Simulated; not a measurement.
# Band edges of BaTiO$_{3}$ (Pm-3m) under hydrostatic pressure

Cell and atoms are relaxed with PBEsol to each stress (compression positive); bands and masses by PBEsol with spin-orbit coupling, rigid bands (plane waves, PAW).

```cif
data_BaO3Ti
_chemical_formula_sum 'Ba1 Ti1 O3'
_space_group_name_H-M_alt 'P 1'
_space_group_IT_number 1
_cell_length_a 3.96987
_cell_length_b 3.96987
_cell_length_c 3.96987
_cell_angle_alpha 90.000
_cell_angle_beta 90.000
_cell_angle_gamma 90.000
loop_
_space_group_symop_operation_xyz
  'x, y, z'
loop_
_atom_site_label
_atom_site_type_symbol
_atom_site_fract_x
_atom_site_fract_y
_atom_site_fract_z
_atom_site_occupancy
Ba1 Ba 0.50000 0.50000 0.50000 1
Ti1 Ti 0.00000 0.00000 0.00000 1
O1 O 0.50000 0.00000 0.00000 1
O2 O 0.00000 0.50000 0.00000 1
O3 O 0.00000 0.00000 0.50000 1
```

```
stress (GPa)  ln(V/V₀) (%)  gap (eV)  mean mₑ*
------------  ------------  --------  --------
-2.00                 1.13     1.778      0.70
0                        0     1.802      0.69
5.00                 -2.62     1.848      0.67
15.00                -7.10     1.869      0.64
```

 Masses are conductivity masses at 300 K in electron masses, harmonic means over x, y and z.

Estimate the bulk modulus from the two loads next to zero.

B ≈ −Δp/Δln V = 7.00 GPa/3.75 % = 187 GPa (PBEsol), a mean over this interval.

How fast does the gap move on either side of zero load?

Under tension, (1.778 − 1.802) eV over -2.00 GPa = 12 meV/GPa, or about -2.1 eV per unit ln V; under compression, (1.848 − 1.802) eV over 5.00 GPa = 9 meV/GPa, or about -1.8 eV per unit ln V. The two slopes part by 3 meV/GPa; gaps are resolved to about 0.01 eV, which allows 7 meV/GPa, so these rows don't tell them apart.

Masses are those of dilute carriers in rigid bands with one relaxation time, without polarons. Third decimals of gaps are kept for the arithmetic. Every relaxation keeps the starting phase (space group Pm-3m under this load), so a transition, a distortion that breaks the symmetry or fracture can't show.

BaTiO3 (Pm-3m) is not the form stable at room temperature and pressure; it is a metastable, high-pressure, high- or low-temperature or hypothetical form.
